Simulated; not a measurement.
Subject: the formation energy of Rb3N (P6₃/mmc) from the elements. Reaction: 3 Rb (bcc) + 1/2 N2 (gas) → Rb3N (P6₃/mmc). Negative: the products are lower in energy. The value is per atom of the solid.

Rb3N (P6₃/mmc), 8 atoms in the cell; this is a structure built by hand that this text hasn't matched to a measured one, k-point mesh 12×12×6 on the run's own vectors.
```
CELL_PARAMETERS angstrom
      5.92029     0.00000     0.00000
     -2.96014     5.12712     0.00000
      0.00000     0.00000     9.36577
ATOMIC_POSITIONS crystal
  Rb 0.00000 0.00000 0.25000
  Rb 0.00000 0.00000 0.75000
  Rb 0.33333 0.66667 0.94601
  Rb 0.66667 0.33333 0.44601
  Rb 0.66667 0.33333 0.05399
  Rb 0.33333 0.66667 0.55399
  N  0.33333 0.66667 0.25000
  N  0.66667 0.33333 0.75000
```

Rb (bcc, Im-3m), 1 atom in the cell, k-point mesh 16×16×16 on the run's own vectors. Conventional cell: a = 5.668 Å, b = 5.668 Å, c = 5.668 Å, α = 90.00°, β = 90.00°, γ = 90.00°.

An isolated N2 molecule (singlet) in a box of 11 × 11 × 13 Å.

Plane-wave PAW calculations with the program, its default PAW set, cutoff 420 eV, 500 eV for r2SCAN. The structures are at rest with PBE; other levels are single points on them. Neutral cells; Fermi-Dirac smearing of at most 0.10 eV in the solids, energies taken to zero width. The lattices are those relaxed with PBE, so at other levels the solids can be strained, which adds to the spread. A dispersion term (D3(BJ), or D4 for r2SCAN) was computed beside these levels and is taken off wherever the name lacks it. Nuclei at rest; no vibrational terms. No structure search was made; lower ones may exist.

### Question
Estimate the value that r2SCAN returns for this input.

### Answer
0.66 eV/atom, for 3 Rb (bcc) + 1/2 N2 (gas) → Rb3N (P6₃/mmc).

### Question
List the value at the remaining levels and say how far they part.

### Answer
```
Functional  value (eV/atom)  less r2SCAN
----------  ---------------  -----------
PBE                    0.72         0.06
```

The levels span 0.06 eV/atom, from r2SCAN (0.66) to PBE (0.72).
